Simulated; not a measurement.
Start from MgO in the rock salt structure (space group Fm-3m, No. 225; a = 4.215 Å).

The values are results of PBEsol, without spin-orbit coupling, earlier PAW set, not measurements.

Carriers are added at fixed cell with a uniform background, without spin polarisation; the Fermi–Dirac width is that of 300 K.

One change was made to it. Results:

The Fermi level relative to the doped band's edge (positive inside the band; to 0.05 eV) comes out as +0.25 eV; the gap between the host's bands goes up by 0.24 eV (4.62 eV → 4.86 eV); the gap character stays direct at Γ.

### Question
What was done to the base?
A. holes 1.0×10^22 cm⁻³
B. holes 7.0×10^21 cm⁻³
C. electrons 7.0×10^21 cm⁻³
D. holes 2.0×10^22 cm⁻³

### Answer
B, holes 7.0×10^21 cm⁻³. For comparison, the gap between the host's bands in the other runs: electrons 7.0×10^21 cm⁻³ gives 4.49 eV; holes 1.0×10^22 cm⁻³ gives 4.96 eV; holes 2.0×10^22 cm⁻³ gives 5.31 eV.

Carriers are added with a uniform compensating background; total energy and stress of such cells depend on the potential's zero and are not compared; many-body gap narrowing is missing at this level. Heavy hole doping can make the O 2p holes of such oxides spin-polarise, which these runs don't allow. Whether these cells are dynamically stable was not tested.
